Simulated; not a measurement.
Start of a relaxation of rock-salt TiC (0 0 1) on zinc-blende InAs (0 0 1) (film strained to the substrate, started from cuts of the bulks and a machine-learned relaxation; slabs As5In6 and C12Ti12, which can lie off the formulas), prepared with a machine-learned potential:

```xyz
35
Lattice="4.3739 0.0000 -0.0346 0.0000 4.3739 0.0047 -0.6153 -0.3304 30.9434" Properties=species:S:1:pos:R:3 pbc="T T T"
As    -0.1873     2.1992     2.5694
As    -0.0674     2.1989     8.9199
As     2.1210     0.0092     5.7340
As     0.1305     2.2064    15.2956
As     2.1408     0.0148    12.0466
In    -0.0735    -0.0095     4.1909
In     1.9863     2.4952     1.0330
In    -0.0703     0.0104    10.4897
In     2.1111     2.1977     7.3298
In     0.8965     0.0182    16.6730
In     2.2285     2.2004    13.6102
C      3.3670     0.0188    21.0793
C      1.1845     2.2053    21.0959
C      1.1510     0.0205    18.8827
C      3.3463     2.2078    18.9123
C      3.4114     0.0139    25.3923
C      1.2249     2.2005    25.4127
C      1.2032     0.0165    23.2504
C      3.3899     2.2035    23.2384
C      3.4516     0.0038    29.7239
C      1.2683     2.1922    29.7728
C      1.2494     0.0092    27.5648
C      3.4379     2.1961    27.5495
Ti     1.1824     0.0185    21.1341
Ti     3.3710     2.2061    21.0965
Ti     3.3414     0.0206    19.0295
Ti     1.1652     2.2073    19.0472
Ti     1.2357     0.0132    25.3941
Ti     3.4219     2.1989    25.3815
Ti     3.3998     0.0159    23.2504
Ti     1.2155     2.2032    23.2669
Ti     1.2643     0.0061    29.6135
Ti     3.4549     2.1945    29.5955
Ti     3.4364     0.0087    27.5331
Ti     1.2503     2.1959    27.5284
```

The numbers are results of PBE (plane waves to 420 eV, PAW), not measurements. No spin–orbit coupling; the runs are not spin-polarised. Its k-point mesh 7×7×1, Fermi–Dirac width 0.05 eV.

Held fixed: cell quantities a, b, gamma; free forces relaxed under 0.04 eV/Å.

Problem. What does it relax into, and how much energy is released?

Solution. The energy falls by 0.320 eV, and the end has space group P1.

```xyz
35
Lattice="4.3724 0.0002 -0.1197 0.0003 4.3739 0.0193 -1.2191 -0.2274 30.6950" Properties=species:S:1:pos:R:3 pbc="T T T"
As    -0.0990     2.2983     2.5982
As     0.0801     2.3148     8.8069
As     2.1783     0.1534     5.6401
As     0.2128     2.2823    15.0229
As     2.3672     0.1132    11.8349
In    -0.0505     0.0879     4.1571
In     2.0482     2.7796     1.1089
In     0.1380     0.1203    10.3448
In     2.2226     2.3337     7.2028
In     0.7516     0.0889    16.4263
In     2.3381     2.2935    13.3925
C      2.7130     0.0710    20.8037
C      0.5297     2.2575    20.8741
C      0.4480     0.0809    18.6594
C      2.6526     2.2674    18.6573
C      2.8370     0.0506    25.1407
C      0.6527     2.2361    25.2167
C      0.5916     0.0591    23.0290
C      2.7792     2.2477    22.9848
C      2.9565     0.0236    29.4713
C      0.7723     2.1932    29.5820
C      0.7122     0.0346    27.3732
C      2.8989     2.2248    27.3209
Ti     0.5354     0.0711    20.9288
Ti     2.7162     2.2574    20.8632
Ti     2.6647     0.0806    18.7616
Ti     0.4621     2.2671    18.8343
Ti     0.6532     0.0525    25.1845
Ti     2.8379     2.2351    25.1352
Ti     2.7809     0.0607    22.9907
Ti     0.5903     2.2487    23.0591
Ti     0.7686     0.0350    29.4117
Ti     2.9543     2.2047    29.3625
Ti     2.8977     0.0370    27.2599
Ti     0.7101     2.2291    27.3178
```
